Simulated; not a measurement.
Consider ZnS in the zinc blende structure (space group F-43m, No. 216; a = 5.4434 Å). Axes: x, y, z lie along the cube axes.

Calculations: unnamed code, PBE, PAW, cutoff 420 eV, without spin-orbit coupling.

Base values:

- Valley order: Γ 2.02 eV; L along ⟨111⟩ 3.26 eV; X along ⟨100⟩ 3.45 eV
- Electron mass: 0.17 mₑ (at Γ)

Modification: biaxial strain −0.42 %, plane normal [111], relaxed out of plane (Cartesian); in-plane vectors clamped, the third vector and the atoms free.

Q: Predict the new valley order, energy relative to the base and electron mass.

A: The valley order (the lowest conduction-band minima on the path, energy above the VBM, named in the base's zone) becomes Γ 2.03 eV; L along [1-11] 3.24 eV; L along [111] 3.31 eV; X along [100] 3.42 eV (base: Γ 2.02 eV; L along ⟨111⟩ 3.26 eV; X along ⟨100⟩ 3.45 eV); the energy grows by 0.3 meV/atom; the electron mass stays 0.17 mₑ (at Γ).

The levels and masses belong to the bands next to the band gap. Effective masses come from finite differences of ±0.01 Å⁻¹. Stability against distortions was not tested.
